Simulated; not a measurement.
For Zr (P6/mmm, No. 191; start mp-1077723; another form than the element's usual one), LDA (plane waves, PAW) gives:

| Item | Result |
|---|---|
| bulk modulus | 108 GPa |
| cohesive energy | 7.42 eV/atom |

What does PBEsol (PAW) give for the same quantities?


- bulk modulus: 102 GPa (decreases by 5.6 %)
- cohesive energy: 6.80 eV/atom (decreases by 0.62 eV/atom)

Changes are worked out from the printed values.

Unless a cell is named, each level is at its own relaxed cell (LDA 21.57, PBEsol 22.21 Å³/atom).

Caveats: the bulk modulus is −V dP/dV from two relaxed cells at ±2 % in volume (LDA, PBEsol); the relaxation could not lower the start's symmetry, so the cell can be a saddle point above a distorted one (LDA, PBEsol); the free atom behind the cohesive energy was set to a moment of 2 μB under LDA but 4 μB under PBEsol (the real atom's ground state is a triplet, 2 μB), so the change in cohesive energy also holds the change of atomic state. The program's density-functional and Hartree–Fock values are scalar-relativistic unless marked +SOC, with PAW data made under PBE.

A start named mp-… is a Materials Project structure, which can be a computed phase never made.
